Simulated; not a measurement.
A geometry from early in the relaxation of a constructed model of the (0001) surface of hcp Hf, a pseudomorphic layer of Si in the host's stacking (bottom of the slab: a bare face, its two planes held).

```
CELL_PARAMETERS angstrom
      3.20485     0.00000     0.00000
     -1.60243     2.77549     0.00000
      0.00000     0.00000    31.50000
ATOMIC_POSITIONS crystal
  Hf 0.66667 0.33333 0.26184
  Hf 0.33333 0.66667 0.34227
  Hf 0.66667 0.33333 0.42533
  Hf 0.33333 0.66667 0.50527
  Hf 0.66667 0.33333 0.58809
  Hf 0.33333 0.66667 0.66450
  Si 0.66667 0.33333 0.73274
```

Slab: 7 atoms, 15.0 Å thick at the start; k 13x13x1, smearing 0.1 eV, dipole-corrected; one frame; held to the start's symmetry, so lower structures may exist; no spin, no spin-orbit, no U.

Task: Which of the free atoms feel forces over three tenths of the largest in PBE run with an electronic-structure code, and what are they? Held atoms (counted from 1): 1, 2.

Result: 

```json
[
 {"atom": "Hf5", "Fx (eV/Å)": "0.00", "Fy": "0.00", "Fz": "-0.52"},
 {"atom": "Hf6", "Fx (eV/Å)": "0.00", "Fy": "0.00", "Fz": "0.27"},
 {"atom": "Si7", "Fx (eV/Å)": "0.00", "Fy": "0.00", "Fz": "0.20"}
]
```
